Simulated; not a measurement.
The reference is NaCl in the rock salt structure (space group Fm-3m, No. 225; a = 5.696 Å). Axes: x, y, z lie along the cube axes.

Method: PBE (PAW, scalar-relativistic without spin-orbit coupling).

Strains are applied to the cell and any free atomic positions relax; under biaxial strain the out-of-plane vector relaxes too.

One change was made to it. Results:

```json
[
 {"quantity": "shortest interatomic distance", "base": "2.848 Å", "after": "2.828 Å"},
 {"quantity": "valence-band top at Γ (three highest levels, from the VBM)", "base": "0.00, 0.00, 0.00 eV", "after": "0.00, 0.00, -0.11 eV"},
 {"quantity": "energy relative to the base (free energy F)", "base": "0 meV/atom", "after": "+1.9 meV/atom"},
 {"quantity": "band gap", "base": "5.00 eV", "after": "5.03 eV"}
]
```

**Question.** Name the change that was made.
(A) biaxial strain −4.78 %, plane normal [001], relaxed out of plane
(B) biaxial strain −1.69 %, plane normal [111], relaxed out of plane
(C) biaxial strain +3.98 %, plane normal [001], relaxed out of plane
(D) biaxial strain +0.52 %, plane normal [001], relaxed out of plane
(E) strain tensor (xx, yy, zz, yz, xz, xy) = (−1.18, +1.18, +0.23, −1.07, +0.38, −0.26) %

**Answer.** B, biaxial strain −1.69 %, plane normal [111], relaxed out of plane. For comparison, the band gap in the other runs: biaxial strain +3.98 %, plane normal [001], relaxed out of plane gives 4.77 eV; strain tensor (xx, yy, zz, yz, xz, xy) = (−1.18, +1.18, +0.23, −1.07, +0.38, −0.26) % gives 4.94 eV; biaxial strain +0.52 %, plane normal [001], relaxed out of plane gives 4.97 eV; biaxial strain −4.78 %, plane normal [001], relaxed out of plane gives 5.25 eV.

Stability against distortions was not tested.
